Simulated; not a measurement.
# KI: response to strain

The reference is KI in the rock salt structure (space group Fm-3m, No. 225; a = 7.006 Å).

Strains are applied to the cell and any free atomic positions relax.

Method: PBEsol/PAW, spin-orbit coupling left out.

Notes on the quantities. energy relative to the base: free energy F.

```json
[
 {"isotropic strain (%)": "-3", "energy relative to the base (meV/atom)": "15.2"},
 {"isotropic strain (%)": "-2.5", "energy relative to the base (meV/atom)": "?"},
 {"isotropic strain (%)": "-1.5", "energy relative to the base (meV/atom)": "3.6"},
 {"isotropic strain (%)": "-1", "energy relative to the base (meV/atom)": "1.6"},
 {"isotropic strain (%)": "-0.5", "energy relative to the base (meV/atom)": "0.4"},
 {"isotropic strain (%)": "0", "energy relative to the base (meV/atom)": "0.0"},
 {"isotropic strain (%)": "0.5", "energy relative to the base (meV/atom)": "0.3"},
 {"isotropic strain (%)": "1.5", "energy relative to the base (meV/atom)": "3.0"},
 {"isotropic strain (%)": "3", "energy relative to the base (meV/atom)": "11.6"}
]
```

Problem. Fit ΔE = Aε² + Bε³ (ε in %) to the rows shown and predict the withheld row.

Solution. Least squares on the printed values gives A = 1.49 and B = -0.067 meV/atom (largest residual 0.1 meV/atom); this predicts 10.3 meV/atom, and the run gives 10.3 meV/atom, in agreement.

Stability against distortions was not tested.
